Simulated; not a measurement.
Band offsets of CdTe less CdSe at a (001) junction, both in the zinc blende type (CdSe held in this type, which need not be the stable form) with CdSe stretched in the plane to the lattice of CdTe, plain interfaces, from a (CdSe)15/(CdTe)5 superlattice relaxed at PBE. Every level ran on that geometry; hybrids on coarser meshes.

Values marked by level come from PBE (plane waves to 420 eV, PAW); HSE06 (plane waves to 420 eV, PAW). Geometries and values that name no level are of the first. Scalar-relativistic, without spin–orbit coupling; with elements this heavy it can move edges by tenths of an eV. Its k-point mesh 5×5×1, Fermi–Dirac width 0.01 eV. HSE06 ran on meshes of its own (4×4×4, 4×4×3, 4×4×1); its edges and gaps are taken over the mesh and over extra points off it, mostly where PBE has its edges.

| level | valence offset (eV) | conduction offset (eV) | alignment |
|---|---|---|---|
| PBE | +0.05 | +0.50 | – |
| HSE06 edges, PBE line-up | [?] | [?] | – |
| HSE06 | [?] | [?] | – |

Some entries are withheld; supply them.


- HSE06 edges, PBE line-up, valence offset (eV): +0.13
- HSE06 edges, PBE line-up, conduction offset (eV): +0.53
- HSE06, valence offset (eV): +0.20
- HSE06, conduction offset (eV): +0.60

Against the last row, PBE's valence offset differs by -0.15 eV and its conduction offset by -0.10 eV (PBE less that row).
